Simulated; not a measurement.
Bader charge (e) of the atoms of the slab's upper half, from the top down, for a constructed model of the (111) surface of fcc Pt, a layer of Fe in place of the second plane (bottom of the slab: a bare face, its two planes held).

These are PBE (plane waves to 420 eV, PAW) values and carry that method's errors.

Model: 6-atom slab, 11.4 Å thick at the start, 15x15x1 mesh, Fermi-Dirac 0.1 eV, dipole correction, 2 atoms held, the rest relaxed; symmetry of the start imposed; spin-polarised, ending with about 3.7 μB a cell; orders that need a larger cell were not tried, no spin-orbit, no U. It is one candidate, not shown to be the stable structure of the face.

```csv
atom,depth (Å),Bader charge (e)
Pt6,0.00,-0.34
Fe5,2.07,0.65
Pt4,4.16,-0.29
```
